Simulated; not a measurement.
A structure of (AlN)16/(GaN)2 wurtzite (0001) superlattice on AlN off equilibrium:

```yaml
crystal:
  lattice:
    - [3.13020, 0.00000, 0.00000]
    - [-1.56510, 2.71083, 0.00000]
    - [0.00000, 0.00000, 45.48848]
  atoms:
    - { symbol: Al, position: [0.33333, 0.66667, 0.00000] }
    - { symbol: N, position: [0.33333, 0.66667, 0.04148] }
    - { symbol: Al, position: [0.66667, 0.33333, 0.05516] }
    - { symbol: N, position: [0.66667, 0.33333, 0.09664] }
    - { symbol: Al, position: [0.33333, 0.66667, 0.11032] }
    - { symbol: N, position: [0.33333, 0.66667, 0.15181] }
    - { symbol: Al, position: [0.66667, 0.33333, 0.16549] }
    - { symbol: N, position: [0.66667, 0.33333, 0.20697] }
    - { symbol: Al, position: [0.33333, 0.66667, 0.22065] }
    - { symbol: N, position: [0.33333, 0.66667, 0.26213] }
    - { symbol: Al, position: [0.66667, 0.33333, 0.27581] }
    - { symbol: N, position: [0.66667, 0.33333, 0.31729] }
    - { symbol: Al, position: [0.33333, 0.66667, 0.33097] }
    - { symbol: N, position: [0.33333, 0.66667, 0.37245] }
    - { symbol: Al, position: [0.66667, 0.33333, 0.38613] }
    - { symbol: N, position: [0.66667, 0.33333, 0.42761] }
    - { symbol: Al, position: [0.33333, 0.66667, 0.44129] }
    - { symbol: N, position: [0.33333, 0.66667, 0.48278] }
    - { symbol: Al, position: [0.66667, 0.33333, 0.49646] }
    - { symbol: N, position: [0.66667, 0.33333, 0.53794] }
    - { symbol: Al, position: [0.33333, 0.66667, 0.55162] }
    - { symbol: N, position: [0.33333, 0.66667, 0.59310] }
    - { symbol: Al, position: [0.66667, 0.33333, 0.60678] }
    - { symbol: N, position: [0.66667, 0.33333, 0.64826] }
    - { symbol: Al, position: [0.33333, 0.66667, 0.66194] }
    - { symbol: N, position: [0.33333, 0.66667, 0.70342] }
    - { symbol: Al, position: [0.66667, 0.33333, 0.71710] }
    - { symbol: N, position: [0.66667, 0.33333, 0.75858] }
    - { symbol: Al, position: [0.33333, 0.66667, 0.77226] }
    - { symbol: N, position: [0.33333, 0.66667, 0.81375] }
    - { symbol: Al, position: [0.66667, 0.33333, 0.82743] }
    - { symbol: N, position: [0.66667, 0.33333, 0.86891] }
    - { symbol: Ga, position: [0.33333, 0.66667, 0.88347] }
    - { symbol: N, position: [0.33333, 0.66667, 0.92761] }
    - { symbol: Ga, position: [0.66667, 0.33333, 0.94217] }
    - { symbol: N, position: [0.66667, 0.33333, 0.98632] }
```

Level of theory: PBE (plane waves to 420 eV, PAW). Spin–orbit coupling is left out. Its k-point mesh 9×9×1, Fermi–Dirac width 0.01 eV.

What forces act on the atoms (eV/Å, in the order given), and what is the pressure?


| atom | Fx | Fy | Fz |
|---|---|---|---|
| Al1 | 0.000 | 0.000 | -0.605 |
| N2 | 0.000 | 0.000 | 0.394 |
| Al3 | 0.000 | 0.000 | -0.379 |
| N4 | 0.000 | 0.000 | 0.378 |
| Al5 | 0.000 | 0.000 | -0.378 |
| N6 | 0.000 | 0.000 | 0.377 |
| Al7 | 0.000 | 0.000 | -0.377 |
| N8 | 0.000 | 0.000 | 0.376 |
| Al9 | 0.000 | 0.000 | -0.376 |
| N10 | 0.000 | 0.000 | 0.376 |
| Al11 | 0.000 | 0.000 | -0.376 |
| N12 | 0.000 | 0.000 | 0.376 |
| Al13 | 0.000 | 0.000 | -0.376 |
| N14 | 0.000 | 0.000 | 0.376 |
| Al15 | 0.000 | 0.000 | -0.376 |
| N16 | 0.000 | 0.000 | 0.376 |
| Al17 | 0.000 | 0.000 | -0.376 |
| N18 | 0.000 | 0.000 | 0.376 |
| Al19 | 0.000 | 0.000 | -0.376 |
| N20 | 0.000 | 0.000 | 0.376 |
| Al21 | 0.000 | 0.000 | -0.376 |
| N22 | 0.000 | 0.000 | 0.376 |
| Al23 | 0.000 | 0.000 | -0.376 |
| N24 | 0.000 | 0.000 | 0.376 |
| Al25 | 0.000 | 0.000 | -0.376 |
| N26 | 0.000 | 0.000 | 0.376 |
| Al27 | 0.000 | 0.000 | -0.376 |
| N28 | 0.000 | 0.000 | 0.375 |
| Al29 | 0.000 | 0.000 | -0.376 |
| N30 | 0.000 | 0.000 | 0.390 |
| Al31 | 0.000 | 0.000 | -0.448 |
| N32 | 0.000 | 0.000 | -0.127 |
| Ga33 | 0.000 | 0.000 | 0.807 |
| N34 | 0.000 | 0.000 | -0.602 |
| Ga35 | 0.000 | 0.000 | 0.580 |
| N36 | 0.000 | 0.000 | -0.009 |

Pressure: 1.03 GPa.
